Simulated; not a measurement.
# Short convergence ladders for TiSe₂ (P-3m1, 3 atoms in the cell)

```
CELL_PARAMETERS angstrom
      1.76469    -3.05653     0.00000
      1.76469     3.05653     0.00000
      0.00000     0.00000     5.99197
ATOMIC_POSITIONS crystal
  Ti 0.00000 0.00000 0.00000
  Se 0.33333 0.66667 0.25500
  Se 0.66667 0.33333 0.74500
```

Base method: PBE (plane waves, PAW).

Base settings: basis.ecutwfc = 420 eV; kpoints.mp_grid.grid = 11 11 6; hamiltonian.xc = pbe; hamiltonian.pseudopotentials = {kind: paw} (the program's default PAW files); scf.occupations.method = fermi_dirac; scf.occupations.width = 0.1 eV.

Core times come from one kind of shared machine, to one figure; runs under 30 s give none.

**Zone-centre phonons against the cutoff**

In this ladder: phonons.method = dfpt.

The mesh stays at the base's, so the ladder's end is converged at best in this setting alone.

Frequencies are those of the unrelaxed cell, without the LO-TO term of polar crystals.

Only quantities that move along the ladder and can be compared are tabulated.

| basis.ecutwfc | highest zone-centre frequency (cm⁻¹) | lowest optical frequency (cm⁻¹) | core time / last (rough) |
|---|---|---|---|
| 210 eV | 313.2 | 147.8 | 0.4 |
| 250 eV | 296.0 | 137.7 | 0.3 |
| 295 eV | 298.4 | 139.0 | 0.5 |
| 355 eV | 300.5 | 139.9 | 0.5 |
| 420 eV | 300.6 | 139.9 | 0.4 |
| 630 eV | 300.6 | 139.9 | 1 |

Coarsest basis.ecutwfc that holds the highest zone-centre frequency within 5 cm⁻¹ of the last step, with all finer ones: 250 eV, at about 0.3 of the last step's time; the step before is off by 13 cm⁻¹.

Coarsest basis.ecutwfc that holds the lowest optical frequency within 5 cm⁻¹ of the last step, with all finer ones: 250 eV, at about 0.3 of the last step's time; the step before is off by 7.9 cm⁻¹.

**The force threshold of a relaxation**

On TiSe2 (P3m1, 3 atoms in the cell): one atom moved by 0.15 angstrom.

In this ladder: relax = atoms.

The mesh stays at the base's, so the ladder's end is converged at best in this setting alone.

Only quantities that move along the ladder and can be compared are tabulated.

| relax.f_tol | largest force left (eV/Å) | relaxation steps | core time / last (rough) |
|---|---|---|---|
| 0.2 eV/Å | 0.0159 | 4 | 0.6 |
| 0.1 eV/Å | 0.0159 | 4 | 0.6 |
| 0.05 eV/Å | 0.0158 | 5 | 0.7 |
| 0.03 eV/Å | 0.0158 | 5 | 0.6 |
| 0.02 eV/Å | 0.0158 | 5 | 0.6 |
| 0.005 eV/Å | 0.0005 | 5 | 0.5 |
| 0.001 eV/Å | 0.0006 | 6 | 1 |

Coarsest relax.f_tol that holds the largest force left within 0.01 eV/Å of the last step, with all finer ones: 0.005 eV/Å; the step before is off by 0.015 eV/Å.

On the base run: the starting cell has typed, rounded lattice constants, without a prior relaxation at this level. Its lattice was rescaled by up to half a per cent. Spin polarisation is off, so a magnetic state, if there is one, cannot be reached.

Keys are those of the program.
